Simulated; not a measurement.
**InP, response to strain**

The reference is InP in the zinc blende structure (space group F-43m, No. 216).

```
InP
1.0
    0.00000     2.97977     2.97977
    2.97977     0.00000     2.97977
    2.97977     2.97977     0.00000
P In
1 1
Direct
  0.75000   0.75000   0.75000
  0.00000   0.00000   0.00000
```

Cartesian axes are those of the cell as printed.

Strains are applied to the cell and any free atomic positions relax; under biaxial strain the out-of-plane vector relaxes too; under stress the whole cell relaxes.

Calculations: plane-wave PAW DFT at the PBE level (unnamed code 420 eV), no SOC.

Candidates:
(a) biaxial strain +0.48 %, plane normal [111], relaxed out of plane
(b) biaxial strain −0.79 %, plane normal [001], relaxed out of plane
(c) uniaxial strain ε_xx = −3.90 %
(d) uniaxial stress, 3 GPa tension along x
(e) uniaxial stress, 5 GPa compression along z

Before the change:

* **Band gap**: 0.44 eV

Task: Order them by band gap, lowest first.

Result: (e) uniaxial stress, 5 GPa compression along z (0.11 eV), (d) uniaxial stress, 3 GPa tension along x (0.22 eV), (a) biaxial strain +0.48 %, plane normal [111], relaxed out of plane (0.38 eV), (b) biaxial strain −0.79 %, plane normal [001], relaxed out of plane (0.46 eV), (c) uniaxial strain ε_xx = −3.90 % (0.54 eV)

Gaps are read on the SCF mesh and a high-symmetry path. Beyond what the load breaks, stability against distortions was not tested. The zero or small gap of InP under uniaxial stress, 3 GPa tension along x and InP under uniaxial stress, 5 GPa compression along z can change with the level of theory.
